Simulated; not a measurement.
The parent structure is Cu in the fcc (Cu type) structure (space group Fm-3m, No. 225; a = 3.630 Å; relaxed with 0.1 eV smearing). Axes: x, y, z lie along the cube axes.

All numbers come from plane-wave PAW DFT at the PBE level (unnamed code 420 eV), no spin-orbit coupling.

Strains are applied to the cell and any free atomic positions relax.

One change was made to it. Results:

| quantity | base | after |
|---|---|---|
| shortest interatomic distance | 2.567 Å | 2.559 Å |
| energy relative to the base (free energy F) | 0 meV/atom | +0.1 meV/atom |
| pressure (mean of the normal stresses, compression positive) | 0.0 GPa | 0.0 GPa |

Which change produced these results?
A. tensor shear ε_xy = +0.86 %
B. tensor shear ε_xy = +1.14 %
C. tensor shear ε_xy = +2.00 %
D. tensor shear ε_xy = +0.29 %

D, tensor shear ε_xy = +0.29 %. For comparison, the shortest interatomic distance in the other runs: tensor shear ε_xy = +0.86 % gives 2.545 Å; tensor shear ε_xy = +1.14 % gives 2.537 Å; tensor shear ε_xy = +2.00 % gives 2.515 Å.

Whether these cells are dynamically stable was not tested. All final runs are without spin polarisation.
